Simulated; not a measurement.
KF in the rock salt type, held in plane at the (001) lattices of the compounds named, all in the rock salt type (for CdS a high-pressure phase), and relaxed along the normal. Left out are strains over 5 % and unequal in-plane strains.

Levels used, each named beside its values: PBE (plane waves to 420 eV, PAW); r2SCAN (plane waves to 500 eV, PAW); PBE with spin-orbit coupling (plane waves to 420 eV, PAW); HSE06 (plane waves to 420 eV, PAW); HSE06 with spin-orbit coupling (plane waves to 420 eV, PAW). Geometries and values that name no level are of the first. Values not marked SOC have no spin–orbit coupling; PBE gaps are too small against experiment. HSE06 ran on meshes of its own (6×6×4, 5×5×4, 4×4×3); its edges and gaps are taken over the mesh and over extra points off it, mostly where PBE has its edges.

```json
[
 {"in-plane lattice of": "SrO", "in-plane strain (%)": "-4.150", "strain along the normal (%)": "2.25"},
 {"in-plane lattice of": "MgS", "in-plane strain (%)": "-3.510", "strain along the normal (%)": "withheld"},
 {"in-plane lattice of": "ScAs", "in-plane strain (%)": "1.190", "strain along the normal (%)": "-0.54"},
 {"in-plane lattice of": "CdS", "in-plane strain (%)": "1.390", "strain along the normal (%)": "-0.64"},
 {"in-plane lattice of": "MgSe", "in-plane strain (%)": "1.620", "strain along the normal (%)": "-0.73"},
 {"in-plane lattice of": "LiBr", "in-plane strain (%)": "1.660", "strain along the normal (%)": "-0.79"},
 {"in-plane lattice of": "BaO", "in-plane strain (%)": "2.840", "strain along the normal (%)": "-1.29"},
 {"in-plane lattice of": "AgCl", "in-plane strain (%)": "3.540", "strain along the normal (%)": "-1.55"}
]
```

**Question.** Fit y = a + b x to the rows shown by least squares, with x the second column and y the third, and predict the withheld row.

**Answer.** The fit gives a = 0.111 and b = -0.503, with a root-mean-square miss of 0.063 on the rows shown. At x = -3.510 it predicts 1.88; the run gives 1.87, a miss of +0.01.
